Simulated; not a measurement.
**PBE against r2SCAN: InSb, biaxial strain −4.51 %, plane normal [001], relaxed out of plane**

Start from InSb in the wurtzite structure (space group P6_3mc, No. 186; a = 4.680 Å, c = 7.700 Å; a cell from a computed database, its experimental status unchecked). Axes: x lies along a and z along c of the hexagonal cell.

(Cell as relaxed with PBE.)

Levels (PAW, earlier PAW set): PBE (420 eV, no spin-orbit coupling); r2SCAN (500 eV, spin-orbit coupling left out).

Each level relaxes its own structure.

```json
[
 {"base": "volume per atom", "PBE": "36.51 Å³", "r2SCAN": "35.24 Å³"},
 {"base": "lattice parameter a", "PBE": "4.680 Å", "r2SCAN": "4.624 Å"}
]
```

One thing is altered: biaxial strain −4.51 %, plane normal [001], relaxed out of plane (Cartesian); in-plane vectors clamped, the third vector and the atoms free.

```json
[
 {"quantity": "pressure (mean of the normal stresses, compression positive)", "PBE": "2.9 GPa", "r2SCAN": "3.3 GPa"},
 {"quantity": "shortest interatomic distance", "PBE": "2.799 Å", "r2SCAN": "2.768 Å"}
]
```

PBE's pressure lies 0.46 GPa below r2SCAN's; PBE's shortest interatomic distance lies 0.031 Å above r2SCAN's (1.1 %). Neither level is exact; r2SCAN is the comparison here, not a measurement.

No phonon test of stability was made. The base started in Cmc2_1 and relaxed to P6_3mc at this level. The final runs are not spin-polarised. This is not the structure that InSb has at room temperature and ambient pressure.
